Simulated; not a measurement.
Some atoms of an NVE trajectory of CdTe (zinc blende), cell Cd32Te32, started from the crystal [in the run: it stayed crystalline; mean temperature 868 K (target 850 K); density 5.34 g/cm³, volume +10 % from the start crystal's]; time step 4.0 fs, velocity Verlet. All values below come from PBE, large-core Te (plane waves, PAW). On the run's last frame a denser k-mesh moved the forces by 0.016 eV/Å rms, the static pressure by -0.19 GPa and the free energy by -29 meV/atom, which is about how far such values are converged.

```csv
atom,mass (u),x y z (Å),v (Å/fs),F (eV/Å)
Te32,127.600,5.26805 11.82172 12.07715,0.001685 0.002348 0.004525,-1.3159 -0.3568 -0.5739
Cd33,112.414,6.70174 0.23452 0.31810,-0.005206 -0.001067 -0.002118,0.4925 0.1185 -0.0886
Te47,127.600,11.32381 1.86365 8.48727,0.000589 0.001731 0.002149,-0.0321 -0.8463 -0.0106
Te56,127.600,11.69491 11.29707 4.96552,0.000120 0.001690 0.002640,0.4525 1.0622 0.4671
```

### Question
Give their positions one step later.

### Answer
x' = x + vΔt + FΔt²/(2m), with 1 eV/(Å·u) = 0.0096485 Å/fs².
```
atom               x' y' z' (Å)
----  -------------------------
Te32  5.27400 11.83089 12.09490
Cd33    6.68126 0.23033 0.30956
Te47   11.32615 1.87007 8.49586
Te56  11.69566 11.30447 4.97636
```
